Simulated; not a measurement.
Subject: the surface energy of the Au(110) slab, the mean of its two faces. Reaction: 10 Au (fcc) → cell A.

Cell A: a slab of Au (fcc, Fm-3m) cut along (110), 10 atoms, rectangular cell of 4.16 × 2.94 Å (12.2 Å²), symmetry Pmmn, 13.0 Å thick under 16 Å of vacuum, in-plane vectors held at the crystal's; planes from bottom to top: Au × 10; all atoms within 0.5 Å of the crystal's sites, so no reconstruction; spin state with PBE: run without spin, k-point mesh 11×16×1.
```yaml
crystal:
  lattice:
    - [4.15810, 0.00000, 0.00000]
    - [0.00000, 2.94022, 0.00000]
    - [0.00000, 0.00000, 29.23098]
  atoms:
    - { symbol: Au, position: [0.50000, 0.50000, 0.27736] }
    - { symbol: Au, position: [0.00000, 0.00000, 0.32084] }
    - { symbol: Au, position: [0.50000, 0.50000, 0.37546] }
    - { symbol: Au, position: [0.00000, 0.00000, 0.42398] }
    - { symbol: Au, position: [0.50000, 0.50000, 0.47522] }
    - { symbol: Au, position: [0.00000, 0.00000, 0.52478] }
    - { symbol: Au, position: [0.50000, 0.50000, 0.57602] }
    - { symbol: Au, position: [0.00000, 0.00000, 0.62454] }
    - { symbol: Au, position: [0.50000, 0.50000, 0.67916] }
    - { symbol: Au, position: [0.00000, 0.00000, 0.72264] }
```

Reference: Au (fcc, Fm-3m), 1 atom in the cell, a perfect crystal on lattice vectors that match the other cells', k-point mesh 11×16×31 on the run's own vectors.

All numbers come from an electronic-structure code, plane waves with PAW, the program's default PAW set, cutoff 420 eV, 500 eV for r2SCAN. The structures are at rest with PBE, within the held lattices; other levels are single points on them. Neutral cells; Fermi-Dirac smearing of at most 0.10 eV in the solids, energies taken to zero width. The lattices are those relaxed with PBE, so at other levels the solids can be strained, which adds to the spread. A dispersion term (D3(BJ), or D4 for r2SCAN) was computed beside these levels and is taken off wherever the name lacks it. No zero-point or thermal terms. The structures are the rest points that the relaxations reached, not proven lowest. The runs are scalar-relativistic, without spin-orbit coupling. Values are for these cell sizes.

Question: What is the computed value (PBE)?

Answer: 0.92 J/m², for 10 Au (fcc) → cell A.

Question: What do the other levels give, and how wide is the spread?

Answer: 
```csv
Level,value (J/m²),less PBE
r2SCAN,1.11,0.19
```

The levels span 0.19 J/m², from PBE (0.92) to r2SCAN (1.11).
